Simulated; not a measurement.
# Response to strain in Li

Take Li in the bcc (W type) structure (space group Im-3m, No. 229; a = 3.434 Å; relaxed with 0.1 eV smearing) as the base. Axes: x, y, z lie along the cube axes.

Strains are applied to the cell and any free atomic positions relax; under biaxial strain the out-of-plane vector relaxes too.

Calculations: DFT with PBEsol, PAW potentials and a 420 eV plane-wave cutoff, no spin-orbit coupling.

Notes on the quantities. in-plane stress: mean in-plane stress (compression positive); energy relative to the base: free energy F.

| variant | out-of-plane strain | in-plane stress | energy relative to the base |
|---|---|---|---|
| base | – | – | 0 meV/atom |
| biaxial strain −3.00 %, plane normal [001], relaxed out of plane | +6.28 % | 0.0 GPa | +0.2 meV/atom |
| biaxial strain −2.00 %, plane normal [001], relaxed out of plane | +3.99 % | 0.0 GPa | +0.1 meV/atom |
| biaxial strain −1.50 %, plane normal [001], relaxed out of plane | +2.94 % | 0.0 GPa | +0.1 meV/atom |
| biaxial strain −1.00 %, plane normal [001], relaxed out of plane | +1.90 % | 0.0 GPa | 0.0 meV/atom |
| biaxial strain −0.50 %, plane normal [001], relaxed out of plane | ___ | 0.0 GPa | 0.0 meV/atom |
| biaxial strain +0.50 %, plane normal [001], relaxed out of plane | -0.87 % | 0.0 GPa | 0.0 meV/atom |
| biaxial strain +1.00 %, plane normal [001], relaxed out of plane | -1.70 % | 0.0 GPa | +0.1 meV/atom |
| biaxial strain +2.00 %, plane normal [001], relaxed out of plane | -3.22 % | -0.1 GPa | +0.3 meV/atom |
| biaxial strain +3.00 %, plane normal [001], relaxed out of plane | -4.53 % | -0.3 GPa | +0.8 meV/atom |

**Question.** Fill in the withheld entries from the trend.

**Answer.** 
- biaxial strain −0.50 %, plane normal [001], relaxed out of plane, out-of-plane strain: +0.97 %

Whether these cells are dynamically stable was not tested.
